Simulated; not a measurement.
Consider Ta in the bcc (W type) structure (space group Im-3m, No. 229; a = 3.254 Å; relaxed with 0.1 eV smearing). Axes: x, y, z lie along the cube axes.

All numbers come from LDA (PAW, no spin-orbit coupling).

Strains are applied to the cell and any free atomic positions relax.

One change was made to it. Results:

The shortest interatomic distance increases by 0.027 bohr to 5.352 bohr; the pressure (mean of the normal stresses, compression positive) goes from zero to -3.1 GPa; the energy increases by 3.5 meV/atom.

Which change produced these results?
A) uniaxial strain ε_zz = +1.00 %
B) uniaxial strain ε_zz = −1.00 %
C) uniaxial strain ε_zz = +0.50 %
D) uniaxial strain ε_zz = +1.50 %

D, uniaxial strain ε_zz = +1.50 %. For comparison, the energy relative to the base in the other runs: uniaxial strain ε_zz = +0.50 % gives +0.4 meV/atom; uniaxial strain ε_zz = +1.00 % gives +1.6 meV/atom; uniaxial strain ε_zz = −1.00 % gives +1.6 meV/atom.

Stability against distortions was not tested. All final runs are without spin polarisation.
